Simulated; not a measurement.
TiC with two functionals, biaxial strain −2.13 %, plane normal [111], relaxed out of plane

The parent structure is TiC in the rock salt structure (space group Fm-3m, No. 225; a = 4.3327 Å; relaxed with 0.1 eV smearing). Axes: x, y, z lie along the cube axes.

(Cell as relaxed with PBE.)

Levels (PAW, earlier PAW set): PBE (420 eV, no spin-orbit coupling); r2SCAN (500 eV, no spin-orbit coupling).

Each level relaxes its own structure.

```csv
base,PBE,r2SCAN
volume per atom,10.17 Å³,10.14 Å³
lattice parameter a,8.188 bohr,8.180 bohr
band gap,zero,zero
```

Modification: compressive biaxial strain of 2.13 % in the plane normal to [111], as in epitaxy on a mismatched substrate; the out-of-plane cell vector and the atoms relax.

```csv
quantity,PBE,r2SCAN
energy relative to the base (free energy F),+16 meV/atom,(withheld)
mean in-plane stress (compression positive),+12.3 GPa,(withheld)
volume per atom,9.86 Å³,(withheld)
```

Task: Predict the r2SCAN column.

Result: 
- energy relative to the base (free energy F), r2SCAN: +17 meV/atom
- mean in-plane stress (compression positive), r2SCAN: +13.3 GPa
- volume per atom, r2SCAN: 9.82 Å³

PBE's energy relative to the base lies 1.2 meV/atom below r2SCAN's; PBE's in-plane stress lies 1.0 GPa below r2SCAN's; PBE's volume per atom lies 0.04 Å³ above r2SCAN's (0.4 %). Neither level is exact; r2SCAN is the comparison here, not a measurement.

Stability against distortions was not tested. All final runs are without spin polarisation.
